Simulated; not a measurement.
N vacancy in metastable TaN (P-6m2) (start: the N site; 96-site cell, 4×4×3 shifted sampling), Ta-rich (Δμ(N) = -1.79 eV, bounded by Ta2N (P-31m); only phases computed here count, gases as isolated molecules at 0 K). Computed with PBE, PAW (plane waves to 420 eV). In charge state 0 (not spin-polarised) the formation energy is 2.81 eV. The crystal has 4.58 × 10^22 N sites per cm³.

**Question.** Estimate the equilibrium concentration at 1300 K in the dilute limit, leaving out vibrational entropy and degeneracy.

**Answer.** kT = 0.1120 eV; c = N exp(−E_f / kT) = 4.58 × 10^22 × exp(−25.1) ≈ 6 × 10^11 cm^-3. An error of 0.2 eV in E_f moves this by a factor of 6.
